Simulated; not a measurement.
The structure below was relaxed with PBE (PAW, no SOC).

```yaml
crystal:
  lattice:
    - [4.74372, -1.44082, 0.00000]
    - [4.74372, 1.44082, 0.00000]
    - [-1.02484, 0.00000, 4.81749]
  atoms:
    - { symbol: Ag, position: [0.00000, 0.00000, 0.00000] }
    - { symbol: Cu, position: [0.50000, 0.50000, 0.50000] }
    - { symbol: Ag, position: [0.24167, 0.24167, 0.74159] }
    - { symbol: Ag, position: [0.75833, 0.75833, 0.25841] }
```

Problem. Find the space group and the Wyckoff positions.

Solution. Space group C2/m (No. 12); a = 9.487 Å, b = 2.882 Å, c = 4.925 Å, α = 90.00°, β = 102.01°, γ = 90.00°

| atom | site | symmetry | x | y | z |
|---|---|---|---|---|---|
| Ag | 2a | 2/m | 0.0000 | 0.0000 | 0.0000 |
| Cu | 2d | 2/m | 0.0000 | 0.5000 | 0.5000 |
| Ag | 4i | m | 0.2417 | 0.0000 | 0.7416 |

Problem. Describe the coordination.

Solution. The crystal has 8 atoms in its conventional cell. Lattice parameters: a = 9.487 Å, b = 2.882 Å, c = 4.925 Å, α = 90.00°, β = 102.01°, γ = 90.00°. Ag1 is surrounded by 8 Ag at 2.845–2.899 Å and 4 Cu at 2.853 Å (cuboctahedral). Cu has 10 Ag at 2.759–2.939 Å and 2 Cu at 2.882 Å (cuboctahedral). Ag2 has 2 Cu at 2.759 Å and 1 Cu at 2.939 Å and 9 Ag at 2.814–2.901 Å (cuboctahedral). (Neighbours: up to the widest gap in distance over summed covalent radii, below 1.35, at either atom.)

Each cell is one ordered arrangement of few atoms, which overstates ordering effects compared with a random alloy. No phonon test of stability was made. All final runs are without spin polarisation. The cell was made from Cu by this change: x(Ag) = 0.75, 4 atoms, C2/m.
